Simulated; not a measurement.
How far PBE and PBEsol part for Te, pressure 9 GPa

Take Te (space group P3_121, No. 152; a = 4.5211 Å, c = 5.9549 Å; made of chains) as the base.

(Cell as relaxed with PBE.)

Levels (PAW, earlier PAW set): PBE (420 eV, without spin-orbit coupling); PBEsol (420 eV, spin-orbit coupling left out).

Each level relaxes its own structure.

| base | PBE | PBEsol |
|---|---|---|
| volume per atom | 35.14 Å³ | 32.04 Å³ |
| lattice parameter a | 4.521 Å | 4.317 Å |
| band gap | 0.23 eV | 0.01 eV |

Perturbation: a hydrostatic pressure of 9 GPa.

| quantity | PBE | PBEsol |
|---|---|---|
| band gap | zero | … |
| volume per atom | 28.31 Å³ | … |

**Question.** What does PBEsol give?

**Answer.** 
- band gap, PBEsol: zero
- volume per atom, PBEsol: 26.30 Å³

PBE's volume per atom lies 2.01 Å³ above PBEsol's (7.6 %); the two agree on the band gap. At 9 GPa PBE keeps the chain structure (P3_121), while PBEsol has gone over to a rhombohedral form (R-3m) with six equal neighbours per atom, so the two volumes belong to different structures. Neither level is exact; PBEsol is the comparison here, not a measurement.

A case with no gap was solved on a k-mesh chosen for an insulator, which is coarse for it. With PBEsol, the axis ratio at 9 GPa lies over 15 % from that of its own base, so the cell there is far from its starting form. Spin-orbit coupling, missing from the scalar runs, can matter with Te. Load acts through the strain it causes; cell and atoms are relaxed under it. Whether these cells are dynamically stable was not tested. Competing high-pressure phases were not computed. Along PBEsol's pressure series the structure jumps between pressure 4.5 GPa and pressure 9 GPa; cells beyond that are another form of it. No dispersion term is included, though the crystal is made of layers, chains or molecules, so its spacings can come out too wide. The zero or small gap of Te can change with the level of theory.
